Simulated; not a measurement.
# A self-consistent single point of VFe3 (I4/mmm, 4 atoms in the cell) with the unnamed code

Level of theory: LDA (PW92), default PAW files made with PBE (plane waves; the unnamed code).

Input:

Unnamed-code input:
```yaml
crystal:
  lattice:
    - [-2.03345700, 2.03345700, 2.88264400]
    - [2.03345700, -2.03345700, 2.88264400]
    - [2.03345700, 2.03345700, -2.88264400]
  atoms:
    - { symbol: V, position: [0.50000000, 0.50000000, 0.00000000], spin: 2.0 }
    - { symbol: Fe, position: [0.75000000, 0.25000000, 0.50000000], spin: 4.0 }
    - { symbol: Fe, position: [0.25000000, 0.75000000, 0.50000000], spin: 4.0 }
    - { symbol: Fe, position: [0.00000000, 0.00000000, 0.00000000], spin: 4.0 }
basis:
  ecutwfc: 420.0
kpoints:
  mp_grid:
    grid: [8, 8, 8]
hamiltonian:
  xc: lda
  pseudopotentials:
    kind: paw
magnetization:
  spin_polarized: true
scf:
  occupations:
    method: gaussian
    width: 0.1
output:
  forces: true
  eigenvalues: true
  stress: true
```

Output, abridged:

```
WARN dft: RAYON_NUM_THREADS=1 ignored (pool sized by the plan → 1); use --threads N
Pseudopotentials: kind: paw
Pseudopotential: V, paw, valence charge 13
Pseudopotential: Fe, paw, valence charge 16
Crystal: 4 atoms, lattice volume = 47.678 Å³
Basis set: ecut = 420 eV, 941 PW (Γ)
Bands: 45, of which v1, the nominal top of the filled ones, is band 31 counted from 1 (30 counted from 0)
Symmetry: 16 space group operations
Space group: I4/mmm (ITA 139), of the structure as read, at distance tolerance 3.6e-5 Å
Magnetic group: BNS 139.531 (UNI 1191), of the structure as read, at distance tolerance 3.6e-5 Å
k-points: 59 of 512
PAW frozen core: V, regenerated for the run's functional, and the local potential with it
PAW frozen core: Fe, regenerated for the run's functional, and the local potential with it
Initial density: superposition of atomic densities (chi_scale 0.1, normalization cell)
Starting moments: Σ|m| = 14 μB on 4 of 4 sites
Initial wavefunctions: pseudopotential atomic-orbital guess
Eigensolver: davidson
Functional: x = slater, c = lda
SCF iter   1: F=—  HF=-16124.529612 eV  |F-HF|=—  |Δ(HF+E_count)|=         —  Δρ=2.67e-1 (↑2.67e-1 ↓1.44e-1)  dr2=7.08e0  dr2_m=1.77e1  M=5.395 μB ∫|m|=6.095 μB  β_m=0.30  ethr=3.10e-3  ⟨swp⟩=5.4  Hψ=16880  notcnv=0  defer=39
Mixer restart at iter 1: flushing history
all-band conjugate gradients solve this SCF's bands
preconditioner: auto → Kerker (q_TF=auto, 2.843 Å⁻¹)
spin=Collinear: Kerker preconditioning applied to the charge; magnetization (m = ρ↑ − ρ↓) channel mixes plain (no charge-response kernel on spin).
SCF iter   2: F=—  HF=-16120.320737 eV  |F-HF|=—  |Δ(HF+E_count)|=    4.21e0  Δρ=1.57e-1 (↑1.57e-1 ↓1.14e-1)  dr2=1.43e0  dr2_m=7.83e0  M=5.479 μB ∫|m|=6.522 μB  β_m=0.54  ethr=3.10e-3  ⟨swp⟩=2.6  Hψ=9121  notcnv=0  defer=605
SCF iter   3: F=—  HF=-16120.428035 eV  |F-HF|=—  |Δ(HF+E_count)|=   1.07e-1  Δρ=4.66e-2 (↑4.66e-2 ↓3.33e-2)  dr2=2.30e-1  dr2_m=6.10e-1  M=5.129 μB ∫|m|=6.618 μB  β_m=0.56  ethr=2.34e-3  ⟨swp⟩=2.8  Hψ=8876  notcnv=0  defer=603
SCF iter   4: F=—  HF=-16120.566579 eV  |F-HF|=—  |Δ(HF+E_count)|=   1.39e-1  Δρ=1.26e-2 (↑6.26e-3 ↓1.26e-2)  dr2=1.08e-1  dr2_m=1.28e-2  M=5.050 μB ∫|m|=6.748 μB  β_m=0.69  ethr=3.76e-4  ⟨swp⟩=2.2  Hψ=9861  notcnv=0  defer=590
SCF iter   5: F=—  HF=-16120.595676 eV  |F-HF|=—  |Δ(HF+E_count)|=   2.91e-2  Δρ=4.14e-3 (↑4.14e-3 ↓2.34e-3)  dr2=1.50e-2  dr2_m=5.61e-4  M=5.010 μB ∫|m|=6.701 μB  β_m=0.75  ethr=1.78e-4  ⟨swp⟩=2.0  Hψ=7913  notcnv=0  defer=592
SCF iter   6: F=—  HF=-16120.594097 eV  |F-HF|=—  |Δ(HF+E_count)|=   1.58e-3  Δρ=3.11e-3 (↑3.11e-3 ↓1.54e-3)  dr2=6.40e-3  dr2_m=4.41e-4  M=5.009 μB ∫|m|=6.675 μB  β_m=0.65  ethr=2.46e-5  ⟨swp⟩=2.0  Hψ=9983  notcnv=0  defer=592
SCF iter   7: F=—  HF=-16120.593089 eV  |F-HF|=—  |Δ(HF+E_count)|=   1.01e-3  Δρ=1.50e-3 (↑1.50e-3 ↓8.68e-4)  dr2=1.25e-3  dr2_m=1.37e-4  M=5.012 μB ∫|m|=6.674 μB  β_m=0.80  ethr=1.05e-5  ⟨swp⟩=2.0  Hψ=8956  notcnv=0  defer=592
SCF iter   8: F=—  HF=-16120.593098 eV  |F-HF|=—  |Δ(HF+E_count)|=   9.34e-6  Δρ=3.58e-4 (↑1.49e-4 ↓3.58e-4)  dr2=8.79e-5  dr2_m=1.06e-5  M=5.013 μB ∫|m|=6.678 μB  β_m=0.90  ethr=2.05e-6  ⟨swp⟩=2.0  Hψ=6963  notcnv=0  defer=592
SCF iter   9: F=—  HF=-16120.593115 eV  |F-HF|=—  |Δ(HF+E_count)|=   1.72e-5  Δρ=1.39e-4 (↑8.94e-5 ↓1.39e-4)  dr2=2.42e-5  dr2_m=7.09e-7  M=5.012 μB ∫|m|=6.675 μB  β_m=0.92  ethr=1.44e-7  ⟨swp⟩=2.0  Hψ=6940  notcnv=0  defer=592
SCF iter  10: F=—  HF=-16120.593113 eV  |F-HF|=—  |Δ(HF+E_count)|=   2.33e-6  Δρ=5.33e-5 (↑3.17e-5 ↓5.33e-5)  dr2=2.53e-6  dr2_m=1.36e-7  M=5.012 μB ∫|m|=6.675 μB  β_m=0.90  ethr=3.97e-8  ⟨swp⟩=2.0  Hψ=7317  notcnv=0  defer=592
SCF iter  11: F=—  HF=-16120.593113 eV  |F-HF|=—  |Δ(HF+E_count)|=   6.86e-7  Δρ=4.59e-5 (↑4.59e-5 ↓3.45e-5)  dr2=1.88e-6  dr2_m=3.58e-8  M=5.012 μB ∫|m|=6.675 μB  β_m=0.84  ethr=4.15e-9  ⟨swp⟩=2.3  Hψ=8091  notcnv=0  defer=592
SCF iter  12: F=—  HF=-16120.593113 eV  |F-HF|=—  |Δ(HF+E_count)|=   1.31e-7  Δρ=8.63e-6 (↑6.24e-6 ↓8.63e-6)  dr2=7.07e-8  dr2_m=3.22e-9  M=5.012 μB ∫|m|=6.675 μB  β_m=0.92  ethr=3.08e-9  ⟨swp⟩=2.1  Hψ=6967  notcnv=0  defer=592
SCF iter  13: F=-16120.593113 eV  HF=-16120.593113 eV  |F-HF|=5.15e-8  |Δ(HF+E_count)|=   1.97e-8  Δρ=5.25e-6 (↑3.65e-6 ↓5.25e-6)  dr2=5.23e-8  dr2_m=5.18e-10  M=5.012 μB ∫|m|=6.675 μB  ethr=1.16e-10  ⟨swp⟩=7.0  Hψ=21997  notcnv=0
SCF 1 converged in 13 iterations: F = -16120.593113 eV  dr2 = 5.23e-8
WARN: the starting moments were not kept: 1 of 4 ended reversed and 3 kept their direction, counting a site from 0.1 μB …
SCF converged after 13 iterations
Magnetization: 5.0118 μB (33.0059 up, 27.9941 down)
Absolute magnetization: 6.6754 μB (∫|ρ↑−ρ↓|, with the PAW one-centre terms)
Spin contamination: 0.3758 ħ² per cell (⟨S²⟩ above its minimum at these occupations)
Per-site moments (μB) at R_I (Å): [(-0.6151605630952268, 1.0281397191288646), (1.6732894873785453, 1.0281397191288646), (1.6732894873785458, 1.0281397191288646), (2.449061184449389, 1.0281397191288646)]
Free energy (F): -16120.593113 eV
Harris-Foulkes:  -16120.593113 eV  (|F-HF|=5.15e-8)
Internal energy: -16120.578805 eV  (E = F + TS)
E sigma→0 (E₀):  -16120.585959 eV
Entropy (-TS):   -0.014308 eV (-3.577 meV/atom)
Fermi energy:    17.832062 eV
--- Per-component energies (eV) ---
  E_band       = -803.600592
  E_kinetic    = 1389.413853
  E_local      = -7248.389525  (includes V_loc(G=0)·N_el)
  E_nonlocal   = 621.865066
  E_hartree    = 3072.035077
  E_xc         = -481.176326
  E_vxc        = -620.237452  (∫ρ·V_xc dr)
  E_paw        = -4975.707660  (= ΣΔE_a)
  E_vpaw       = -1090.329627  (= ΣTr[D̂ρ^β])
  E_aug_tail   = 0.002717  (compensation charges beyond the density's cutoff)
  E_ewald      = -8500.172764
  E_core_change = 1.550757  (= ΣΔE_core)
  E_smearing   = -0.014308  (= −TS)
  E_closure    = 0.000000  (closes the sum)
  Σ components = -16120.593113   (vs F -16120.593113, Δ=0.00e0)
--- Forces (eV/Å), atoms counted from 1 ---
  atom   1  V     -0.00000000     0.00000000     0.00000000
   [... zero for the other atoms too ...]
  max |Σ_I F_I| component: 6.94e-18 eV/Å
--- Stress (GPa, compression-positive) ---
      -21.128615      -0.000000       0.000000
       -0.000000     -21.128615       0.000000
       -0.000000       0.000000     -21.367759
  P = ⅓ Tr σ = -21.2083 GPa (-212.083 kbar)
  The stress holds the Pulay correction. Without it, at fixed plane waves, as pw.x and ABINIT print it: P = -21.3660 GPa
--- Band table (eV; the first three rows and the last of 118) ---
  k-point 0 ↑: bands = ["-69.7906", "-69.2884", "-69.2783", "-45.6558", "-36.2251", "-36.2244", "-36.2244", "-35.7462", "-35.7458", "-35.7458", "-35.6850", "-35.6833", "-35.6833", "-19.8271", "-19.8267", "-19.8267", "9.5468", "13.1813", "13.1869", [...]
  k-point 1 ↑: bands = ["-69.7900", "-69.2882", "-69.2789", "-45.6560", "-36.2277", "-36.2270", "-36.2224", "-35.7434", "-35.7431", "-35.7376", "-35.6933", "-35.6853", "-35.6836", "-19.8288", "-19.8270", "-19.8267", "9.8670", "13.3213", "13.3282", [...]
  k-point 2 ↑: bands = ["-69.7888", "-69.2878", "-69.2805", "-45.6564", "-36.2340", "-36.2334", "-36.2174", "-35.7355", "-35.7354", "-35.7178", "-35.7177", "-35.6873", "-35.6856", "-19.8333", "-19.8269", "-19.8265", "10.7738", "13.6452", "13.7206", [...]
  k-point 58 ↓: bands = ["-67.3940", "-67.3889", "-67.0350", "-46.2598", "-33.9707", "-33.9707", "-33.9253", "-33.8599", "-33.8599", "-33.8552", "-33.5439", "-33.4968", "-33.4968", "-20.4303", "-20.4181", "-20.4181", "13.4406", "13.7044", "13.7395", [...]
```

The run converged in 13 iterations.

The starting cell comes from a database of computed structures (which also holds hypothetical and non-ambient phases and stackings), without a prior relaxation at this level. Its lattice was strained by up to half a per cent, which makes the cubic D0₃ structure (Fm-3m) slightly tetragonal: I4/mmm is the symmetry of the strained cell, not of a separate phase. The magnetic order is the one reached from the typed start; others were not searched systematically. The program warned that a starting moment was not kept. With a pressure of about -21 GPa the cell is away from its equilibrium volume at this level. The unnamed code's pressure includes its estimate of the finite-basis (Pulay) stress.
